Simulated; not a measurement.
Cell and atoms of amorphous Si24O36N8:

```xyz
68
Lattice="9.9548 0.1720 0.3294 0.1720 9.8050 -0.0583 0.3294 -0.0583 10.0853" Properties=species:S:1:pos:R:3 pbc="T T T"
Si     9.8533     0.9401     8.5904
Si     8.4124     0.3578     1.1979
Si     4.1866     5.1645     1.3848
Si     6.7018     5.1374     1.5822
Si     4.2392     0.9039     6.6959
Si     6.6295     1.4156     5.2622
Si     4.9942     3.0852     3.2537
Si     2.4393     2.3935     8.4176
Si     6.3541     8.1042     1.5105
Si     7.8799     2.7802     2.7355
Si     1.5187     0.2407     1.6532
Si     9.5452     5.8638     6.4030
Si     7.0320     7.8947     5.9379
Si     5.4272     8.5077     8.6412
Si     1.6527     5.4932     8.1853
Si     3.4224     2.6469     0.8737
Si     2.2417     6.4110     5.5090
Si     5.0934     6.4225     3.9685
Si    10.0024     8.6867     6.0241
Si     5.1921     9.2237     4.0355
Si     9.1180     2.8460     6.5557
Si     2.7721     7.3983     0.0545
Si     3.2974     1.1651     3.9859
Si     0.1624     1.1831     4.1542
O      9.2160     2.3845     8.1136
O      2.2356     1.6099     1.2610
O      4.1003     7.5769     8.8807
O      3.5654     6.6439     1.2585
O      4.3064     0.3531     2.9020
O      9.7052     9.6779     4.7545
O      1.3504     1.2290     8.8835
O      7.8029     1.8152     1.4104
O      7.5889     9.1082     1.8543
O      1.6703     0.6430     3.4136
O      1.7682     3.8820     8.4369
O      9.2780     2.2760     3.4840
O      5.4913     4.9012     0.4157
O      4.8641     2.5782     1.6313
O      4.6374     0.0625     8.0435
O      2.3235     8.7711     0.8404
O      6.0505     8.6335    10.1686
O     10.1012     6.0059     7.9556
O      7.0720     6.6844     1.2496
O      2.9132     4.1758     1.2079
O      6.4951     7.9569     7.5152
O      2.9705     1.8900     6.9775
O      8.7396     4.4248     6.3318
O      5.5160     1.8696     6.3589
O      2.7121     5.9228     7.0009
O      3.5458     6.4175     4.5388
O      1.5596     7.9057     5.5504
O     10.0923     9.6529     7.3322
O      6.1472     6.6509     5.2358
O      8.9708     0.1257     9.6859
O      0.9243     5.4953     5.0973
O      0.5345     2.1480     5.4270
O      1.9023     6.4051     9.5320
O      8.0337     1.8206     5.9347
O      9.8910     0.2033     1.9092
O      3.7890     2.4366     9.3464
N      6.6657     9.4177     5.0182
N      3.5687     2.7833     4.0562
N      3.7992     0.0359     5.2483
N      6.5041     2.3948     3.8181
N      8.7543     7.4223     6.0236
N      5.1876     4.9904     2.9012
N      7.9397     4.3310     2.2116
N      5.4207     7.8277     3.0100
```

The numbers are results of PBE, scalar-relativistic without spin-orbit coupling (plane waves to 420 eV, PAW), not measurements.

Preparation: random packing, a CHGNet melt and quench, and a DFT relaxation. O and N atoms were pushed apart under 1.9 Å during the dynamics, to hinder bonds among them. The hot cell started wider than the set density and was brought back towards it in steps. It is the lowest in DFT energy of 2 quenches. It is a model cell: composition and starting density were chosen by hand, and all elements were melted together. No dispersion term was used. A short ab initio anneal came between quench and relaxation. Its density started from a set value of 2.36 and ended at 2.30 g/cm³. The simulated quench (nominally 600 K/ps over its main leg) is rapid and tends to freeze in more defects than a deposited or slowly cooled glass has. One small periodic cell is one sample of the glass; other quenches scatter about these values. Volume and shape were free in the relaxation.

Cut-offs for bonds: Si-Si 2.60 Å, Si-O 1.96 Å, Si-N 2.20 Å, O-O 1.58 Å, O-N 1.64 Å, N-N 1.70 Å. Two cations that share two anions don't count as bonded, nor two that share one unless they lie closer than Si-Si 2.38 Å.

### Question
Give the coordination numbers, mean bond lengths and angles.

### Answer

The mean coordination of Si by anions comes out as 4.00 (24 with 4). The mean coordination of O comes out as 2.03 (35 with 2, 1 with 3), the mean coordination of N is 2.88 (2 with 2, 5 with 3, 1 with 4) and the mean Si-O bond comes out as 1.645 Å (spread 0.038 Å, 73 counted). The mean Si-N bond is 1.772 Å (spread 0.087 Å, 23 counted), the bond angle at Si comes out as mean 109.4°, spread 8.1° and the bond angle at O comes out as mean 134.3°, spread 18.7°. The bond angle at N is mean 114.2°, spread 13.8°.

### Question
Which atoms depart from the most common coordination of their element?

### Answer
O34 has 3 (Si24 1.76 Å, Si23 1.80 Å, Si11 1.81 Å); N62 has 2 (Si23 1.64 Å, Si7 1.66 Å); N66 has 4 (Si18 1.79 Å, Si3 1.83 Å, Si7 1.95 Å, Si4 2.01 Å); N67 has 2 (Si4 1.61 Å, Si10 1.64 Å).

### Question
List the pairs of like atoms that count as bonded by the rules above.

### Answer
There are none by these rules.
